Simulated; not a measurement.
# Worked example: self-consistent single point of a (001) slab of Zr (cut from a parent of space group no. 194; 4 atoms in the cell) in the unnamed code

Computed with PBE (plane waves, PAW; the unnamed code).

Input:

Unnamed-code input:
```yaml
crystal:
  lattice:
    - [3.219422, 0.000000, 0.000000]
    - [-1.609711, 2.788102, 0.000000]
    - [0.000000, 0.000000, 17.768900]
  atoms:
    - { symbol: Zr, position: [-0.006153, -0.025359, 0.725322] }
    - { symbol: Zr, position: [0.014426, 0.015641, 0.430168] }
    - { symbol: Zr, position: [0.347158, 0.675341, 0.274975] }
    - { symbol: Zr, position: [0.644569, 0.334377, 0.569541] }
basis:
  ecutwfc: 30.9 Ry
kpoints:
  mp_grid:
    grid: [7, 7, 1]
hamiltonian:
  xc: pbe
  pseudopotentials:
    kind: paw
scf:
  occupations:
    method: fermi_dirac
    width: 0.0073 Ry
output:
  forces: true
  eigenvalues: true
  stress: true
```

Output, abridged:

```
WARN dft: RAYON_NUM_THREADS=1 ignored (pool sized by the plan → 1); use --threads N
Pseudopotentials: kind: paw
Pseudopotential: Zr, paw, valence charge 12
Crystal: 4 atoms, lattice volume = 159.495 Å³
Basis set: ecut = 420.4159175005146 eV, 3167 PW (Γ), exchange–correlation on 48×48×240 points (8 copies of the dense FFT grid, shifted against one another)
Bands: 29, of which v1, the nominal top of the filled ones, is band 24 counted from 1 (23 counted from 0)
Symmetry: 1 space group operations
Space group: P1 (ITA 1), of the structure as read, at distance tolerance 5.4e-5 Å
k-points: 25 of 49 (time reversal used)
Initial density: superposition of atomic densities (neutral atoms: chi_scale 0, normalization atom), corrected by the library's trained network
Initial wavefunctions: pseudopotential atomic-orbital guess
Eigensolver: davidson
Functional: x = pbe(κ = 0.804, μ = 0.2195149727645171), c = pbe(β = 0.06672455060314922)
SCF iter   1: F=—  HF=-16733.303055 eV  |F-HF|=—  |Δ(HF+E_count)|=         —  Δρ=4.86e-3  dr2=6.42e-1  ethr=1.77e-3  ⟨swp⟩=4.2  Hψ=6519  notcnv=0
all-band conjugate gradients solve this SCF's bands
automatic band count: the SCF goes on with 34 bands, as 29 were too few: the levels above may hold too much charge
preconditioner: auto → LDOS
SCF iter   2: F=—  HF=-16733.292155 eV  |F-HF|=—  |Δ(HF+E_count)|=   1.09e-2  Δρ=1.32e-3  dr2=7.09e-3  ethr=1.34e-3  ⟨swp⟩=1.0  Hψ=1050  notcnv=0
SCF iter   3: F=—  HF=-16733.292179 eV  |F-HF|=—  |Δ(HF+E_count)|=   2.47e-5  Δρ=5.59e-4  dr2=3.21e-3  ethr=1.48e-5  ⟨swp⟩=2.6  Hψ=1431  notcnv=0
SCF iter   4: F=—  HF=-16733.292068 eV  |F-HF|=—  |Δ(HF+E_count)|=   1.12e-4  Δρ=1.68e-4  dr2=3.54e-4  ethr=6.69e-6  ⟨swp⟩=1.0  Hψ=850  notcnv=0
SCF iter   5: F=—  HF=-16733.292059 eV  |F-HF|=—  |Δ(HF+E_count)|=   8.43e-6  Δρ=4.02e-5  dr2=2.70e-5  ethr=7.38e-7  ⟨swp⟩=1.0  Hψ=851  notcnv=0
SCF iter   6: F=—  HF=-16733.291950 eV  |F-HF|=—  |Δ(HF+E_count)|=   1.10e-4  Δρ=1.04e-5  dr2=3.82e-7  ethr=5.62e-8  ⟨swp⟩=1.8  Hψ=997  notcnv=0
SCF iter   7: F=-16733.291950 eV  HF=-16733.291950 eV  |F-HF|=1.74e-8  |Δ(HF+E_count)|=   2.21e-8  Δρ=3.46e-6  dr2=4.89e-8  ethr=2.08e-10  ⟨swp⟩=6.8  Hψ=3688  notcnv=0
SCF 1 converged in 7 iterations: F = -16733.291950 eV  dr2 = 4.89e-8
SCF converged after 7 iterations
Free energy (F): -16733.291950 eV
Harris-Foulkes:  -16733.291950 eV  (|F-HF|=1.74e-8)
Internal energy: -16733.011376 eV  (E = F + TS)
E sigma→0 (E₀):  -16733.151663 eV
Entropy (-TS):   -0.280574 eV (-70.143 meV/atom)
Fermi energy:    6.579502 eV
--- Per-component energies (eV) ---
  E_band       = -739.857519
  E_kinetic    = 1323.924082
  E_local      = -14476.681251  (includes V_loc(G=0)·N_el)
  E_nonlocal   = 323.533007
  E_hartree    = 6584.446079
  E_xc         = -641.772235
  E_vxc        = -757.180927  (∫ρ·V_xc dr)
  E_paw        = -11816.589298  (= ΣΔE_a)
  E_vpaw       = -322.348491  (= ΣTr[D̂ρ^β])
  E_aug_tail   = 0.000098  (compensation charges beyond the density's cutoff)
  E_ewald      = 1970.128143
  E_smearing   = -0.280574  (= −TS)
  E_closure    = -0.000000  (closes the sum)
  Σ components = -16733.291950   (vs F -16733.291950, Δ=0.00e0)
--- Forces (eV/Å), atoms counted from 1 ---
  atom   1  Zr    -0.00512381     0.02398813    -0.57707713
  atom   2  Zr    -0.05140290    -0.04504591    -0.90181469
  atom   3  Zr     0.00171046     0.00343188     0.55699139
  atom   4  Zr     0.05482155     0.01762454     0.92189861
  max |Σ_I F_I| component: 5.30e-6 eV/Å
--- Stress (GPa, compression-positive) ---
       -3.120031       0.222145       0.104712
        0.222145      -3.066884       0.160442
        0.104712       0.160442      -2.304823
  P = ⅓ Tr σ = -2.8306 GPa (-28.306 kbar)
  The stress holds the Pulay correction. Without it, at fixed plane waves, as pw.x and ABINIT print it: P = -2.8405 GPa
--- Band table (eV; the first three rows and the last of 25) ---
  k-point 0: bands = ["-42.4310", "-42.4213", "-42.0640", "-41.9576", "-20.6307", "-20.5463", "-20.2801", "-20.0591", "-20.0577", "-20.0398", "-20.0397", "-19.7413", "-19.7305", "-19.7152", "-19.6408", "-19.6141", "1.4518", "2.2716", "3.1024", [...]
  k-point 1: bands = ["-42.4146", "-42.4049", "-42.0434", "-41.9456", "-20.5907", "-20.5263", "-20.2866", "-20.1907", "-20.1651", "-20.0890", "-20.0707", "-19.8882", "-19.7661", "-19.7532", "-19.7116", "-19.6454", "1.9947", "2.7889", "3.6419", [...]
  k-point 2: bands = ["-42.3777", "-42.3680", "-41.9948", "-41.9204", "-20.5257", "-20.5009", "-20.4736", "-20.4661", "-20.2876", "-20.1624", "-20.1580", "-20.1397", "-19.9599", "-19.8447", "-19.7453", "-19.6990", "3.2342", "3.7898", "4.4476", [...]
  k-point 24: bands = ["-42.3545", "-42.3449", "-41.9573", "-41.9116", "-20.6194", "-20.5992", "-20.4799", "-20.4502", "-20.3622", "-20.2673", "-20.2435", "-20.2326", "-20.0160", "-19.8914", "-19.8266", "-19.7627", "4.1223", "4.3229", "4.7702", [...]
```

The run converged in 7 iterations.

The starting cell was generated: these elements placed on a structure prototype, without a prior relaxation; it need not be a known phase or ordering of this composition. The slab is cut from that crystal, and its faces are unrelaxed. Its atoms were displaced at random.
